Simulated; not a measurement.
## N on the 1x1 (101) surface of tetragonal HfO2 (a metastable polymorph) (cut with top plane O), one in a 2x1 cell, started at the site 'hollow Hf'

Host crystal: tetragonal HfO2, with a band gap (PBE, scalar-relativistic without spin-orbit coupling).

All values below come from PBE (plane waves to 420 eV, PAW).

Slab: 37 atoms, 7.6 Å thick at the start under the adsorbate (thin: gaps and levels are the slab's own); k 3x3x1, smearing 0.01 eV, dipole-corrected; 16 atoms held, the rest relaxed; no symmetry held; spin-polarised, ending with about 3.0 μB a cell; orders that need a larger cell were not tried, no spin-orbit, no U, no dispersion correction. At the end the N atom is at most weakly bound: it keeps the free atom's three unpaired electrons, and its nearest host atom, Hf, is farther away than in a usual Hf–N bond. In PBE this state lies 1.69 eV over the lowest of the starts that converged ('top O', where the adsorbate paired with a surface O atom).

The adsorption energy against ½ N2(g) is 501 kJ/mol. The change of the step from the bottom to the top vacuum level, against the clean slab is 0.042 eV and the energy released by relaxation comes out as 0.38 eV. The height of the binding atom over the mean of the host atoms within 0.3 Å of the top one is 1.974 Å and the magnetic moment of the cell is 3.00 μB. The nearest host atoms of the binding atom is Hf at 2.65 Å, O at 2.83 Å, O at 2.83 Å. The largest move of a host atom comes out as 0.05 Å and the note is in the relaxation the adsorbate left its starting site by 1.2 Å.

A negative adsorption energy means that the adsorbate is more stable on the surface than in its reference.
